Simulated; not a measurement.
BaBrF (P4/nmm, No. 129, 6 atoms in the cell; start mp-23070) was calculated with G0W0@PBEsol (plane waves, hard PAW, contour deformation, complete-basis limit).

Settings: largest k mesh 6×6×4 (not extrapolated in the mesh).

Cell (relaxed with PBEsol):

```
BaBrF
1.0
    4.45411     0.00000     0.00000
    0.00000     4.45411     0.00000
    0.00000     0.00000     7.40001
Ba Br F
2 2 2
Direct
  0.00000   0.50000   0.80803
  0.50000   0.00000   0.19197
  0.50000   0.00000   0.64814
  0.00000   0.50000   0.35186
  0.50000   0.50000   0.00000
  0.00000   0.00000   0.00000
```

**Question.** What does this level give for the band gap?

**Answer.** 
- band gap = 7.29 eV

Note: the gap holds a correction of +0.50 eV to the complete basis.

Spin–orbit coupling is not included.

Computed values are for the static lattice.

Computing time: around 4 core-hours (rough).

A start named mp-… is a Materials Project structure, which need not be a measured phase.

The program is a code for electronic structure.
